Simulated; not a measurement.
Cell and atoms of amorphous zirconia (Zr$_{16}$O$_{32}$): The frame is taken from the quench, at a set temperature of 300 K (mean kinetic temperature of the stretch 309 K), run with the CHGNet potential and a short-range wall. O atoms were pushed apart under 1.9 Å during the dynamics, to hinder bonds among them. The volume is set by the preparation, not predicted. It is a model cell: composition and starting density were chosen by hand, and all elements were melted together. The stretch lasted under a few ps.

```
CELL_PARAMETERS angstrom
      8.69164     0.00000     0.00000
      0.00000     8.69164     0.00000
      0.00000     0.00000     8.69164
ATOMIC_POSITIONS crystal
  Zr 0.00046 0.10093 0.86913
  Zr 0.85356 0.76899 0.53734
  Zr 0.07405 0.45734 0.57828
  Zr 0.22635 0.90215 0.61666
  Zr 0.55101 0.98165 0.39468
  Zr 0.91032 0.11790 0.46769
  Zr 0.56095 0.55418 0.03902
  Zr 0.24688 0.61703 0.27892
  Zr 0.85210 0.79334 0.15572
  Zr 0.65791 0.12992 0.07044
  Zr 0.53358 0.56207 0.50128
  Zr 0.40907 0.22570 0.75359
  Zr 0.17198 0.61172 0.91536
  Zr 0.20849 0.24582 0.26532
  Zr 0.76655 0.43693 0.77592
  Zr 0.34427 0.93752 0.06525
  O  0.76520 0.57846 0.12814
  O  0.96747 0.59140 0.76653
  O  0.13755 0.10597 0.06490
  O  0.82912 0.26897 0.94367
  O  0.64284 0.61906 0.83075
  O  0.84946 0.96910 0.99691
  O  0.72623 0.14421 0.29775
  O  0.09190 0.67535 0.47928
  O  0.21017 0.84738 0.85873
  O  0.37933 0.69905 0.04280
  O  0.47824 0.51969 0.27507
  O  0.42422 0.06043 0.57440
  O  0.56090 0.37051 0.63345
  O  0.14915 0.08356 0.43380
  O  0.78803 0.54402 0.53645
  O  0.93215 0.26989 0.67191
  O  0.65096 0.75157 0.40788
  O  0.38832 0.73276 0.59533
  O  0.53336 0.33817 0.96188
  O  0.21328 0.44653 0.12378
  O  0.24996 0.44529 0.75846
  O  0.06829 0.70469 0.11014
  O  0.48719 0.05691 0.89570
  O  0.91480 0.89651 0.35126
  O  0.72065 0.98291 0.56670
  O  0.32278 0.85017 0.28715
  O  0.60289 0.90212 0.15495
  O  0.98805 0.93515 0.65647
  O  0.42069 0.13708 0.22205
  O  0.27067 0.42201 0.44596
  O  0.99964 0.33742 0.36689
  O  0.19679 0.13259 0.74054
```

Method: PBE, scalar-relativistic without spin-orbit coupling (plane waves to 420 eV, PAW). Sampling: one k-point at (1/4, 1/4, 1/4); Fermi-Dirac width 0.02 eV; no spin polarisation.

Question: What static pressure (without the ions' kinetic part) does the frame have on this sampling and cutoff?

Answer: -6.02 GPa

Question: What forces act on the atoms?

Answer: 
```csv
atom,Fx,Fy,Fz
Zr1,-0.30,0.51,-0.23
Zr2,-0.40,0.74,1.11
Zr3,0.31,-1.09,-0.99
Zr4,1.10,1.34,-0.69
Zr5,0.76,-0.77,0.00
Zr6,0.26,0.80,-0.21
Zr7,-0.39,-0.11,1.56
Zr8,0.37,1.06,0.26
Zr9,-0.76,-0.21,-0.57
Zr10,0.27,0.40,-0.37
Zr11,-0.29,0.91,-0.57
Zr12,-0.27,0.30,-0.29
Zr13,-0.07,0.12,0.07
Zr14,-0.48,-0.11,0.34
Zr15,-0.27,-0.28,-0.72
Zr16,-0.08,0.07,0.06
O17,0.46,1.13,-0.08
O18,0.83,-0.47,0.77
O19,0.90,-0.06,0.32
O20,0.19,-0.81,0.05
O21,0.23,-0.18,-0.17
O22,-0.25,-0.19,-0.04
O23,-0.23,-0.10,0.18
O24,-0.46,0.16,-0.09
O25,-0.17,-0.48,-0.32
O26,-1.24,-0.50,-0.70
O27,-0.06,0.88,0.73
O28,-0.60,-0.03,0.10
O29,0.69,-0.71,0.87
O30,-0.78,-0.09,-0.23
O31,-0.14,-1.19,1.11
O32,-0.06,-0.18,-0.65
O33,-0.25,0.40,0.10
O34,0.14,-0.82,-0.88
O35,0.49,-0.18,-0.39
O36,-0.28,-0.15,-0.97
O37,-0.47,0.14,0.64
O38,-0.29,0.31,0.38
O39,-0.10,-0.46,1.54
O40,0.30,-0.38,-0.87
O41,0.61,0.58,-0.60
O42,0.08,-0.19,0.25
O43,-0.08,0.63,-0.92
O44,-0.08,0.41,0.53
O45,0.20,-0.41,-0.46
O46,0.24,0.46,-0.38
O47,0.08,-0.96,0.78
O48,0.34,-0.23,0.68
```
(forces in eV/Å)
